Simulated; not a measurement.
Al (Fm-3m) under hydrostatic pressure: logarithmic mean phonon energy by PBEsol, DFPT electron-phonon coupling, linearised Boltzmann equation (plane waves, PAW, scalar-relativistic). The unloaded cell, whose axes the loads refer to:

```
Al
1.0
    0.00000     2.00538     2.00538
    2.00538     0.00000     2.00538
    2.00538     2.00538     0.00000
Al
1
Cartesian
  0.00000   0.00000   0.00000
```

```tsv
hydrostatic pressure (GPa)	volume per atom (Å³)	logarithmic mean phonon energy (meV)
-4	17.05	?
0	16.13	25.0
5	15.28	27.6
15	14.10	32.1
```

Problem. Fit a straight line to ln(logarithmic mean phonon energy) against the load over the rows given, and predict the row at -4 GPa.

Solution. The means are x̄ = 6.667 GPa and ȳ = 3.3352; Σ(x − x̄)(y − ȳ) = 1.918 and Σ(x − x̄)² = 116.7, so the slope is 1.64 % per GPa, and the rows given lie within 1.0 % of the line. At -4 GPa the line gives 23.6 meV; the calculation gives 22.5 meV, 4.7 % from it.

Metals; harmonic phonons. Halving the electron mesh moves these values by up to 6 %; q meshes are mostly untested. Some of the runs warned that the eigensolver left states short of its tolerance. Spin-orbit coupling is left out. Stresses and pressures are the targets of the relaxation. The structure type is held at every load. Geometry: relaxed with this functional, without spin-orbit coupling.
